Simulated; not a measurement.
```yaml
crystal:
  lattice:
    - [2.51289, 0.00000, 0.00000]
    - [1.25645, 2.17623, 0.00000]
    - [1.25645, -0.72541, 2.02173]
  atoms:
    - { symbol: Ni, position: [0.00000, 0.00000, 0.00000] }
```

Spin-polarised, with starting moments of sign Ni+.

Computed with DFT with PBE, PAW potentials and a 420 eV plane-wave cutoff, spin-orbit coupling left out, earlier PAW set. Settings: 32×32×32 k-points, 0.1 eV Fermi–Dirac smearing.

Problem. Predict the band gap.

Solution. Zero.

Problem. What largest site moment does the calculation give?

Solution. 0.67 μB.

The magnetic state is the one reached from the starting moments; the real material's order can differ, and small cells can't hold many antiferromagnetic ones. The cells carry an imposed strain or load. Whether these cells are dynamically stable was not tested. The cell was made from Ni in the fcc (Cu type) structure (space group Fm-3m, No. 225; ferromagnetic) by this change: biaxial strain +0.93 %, plane normal [111], relaxed out of plane.
